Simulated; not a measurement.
Base system: BN in the zinc blende structure (space group F-43m, No. 216; a = 3.606 Å).

Now apply this change: a fraction x = 0.75 of the B sites is given to Ga, ordered in a cell of 8 atoms (starting symmetry Amm2) and fully relaxed.

The other end (x = 1) is GaN in the zinc blende structure (space group F-43m, No. 216): 11.38 Å³/atom, gap 1.70 eV; this end may not be an ambient phase.

Levels (PAW): PBEsol (420 eV, spin-orbit coupling left out); r2SCAN (500 eV, no SOC).

The geometry is relaxed with PBEsol.

| Quantity | Value |
|---|---|
| PBEsol band gap | 2.10 eV |
| PBEsol pressure | 0.01 GPa |
| PBEsol gap character | direct at Γ |
| PBEsol width of the top valence band | 1.91 eV |

### Question
How does going to r2SCAN change the band gap, pressure, gap character and width of the top valence band?

### Answer
The band gap goes up by 0.422 eV (2.10 eV → 2.53 eV); the pressure grows by 0.39 GPa to 0.40 GPa; the gap character (in this cell's own zone, which can be folded) stays direct at Γ; the width of the top valence band grows by 0.030 eV (1.91 eV → 1.93 eV).

Single points use the geometry relaxed with PBEsol. Their cutoffs differ, which shifts pressures a little. Each cell is one ordered arrangement of few atoms, which overstates ordering effects compared with a random alloy. Whether these cells are dynamically stable was not tested. This is not the structure that GaN has at room temperature and ambient pressure. k-point labels follow each cell's own Brillouin zone.
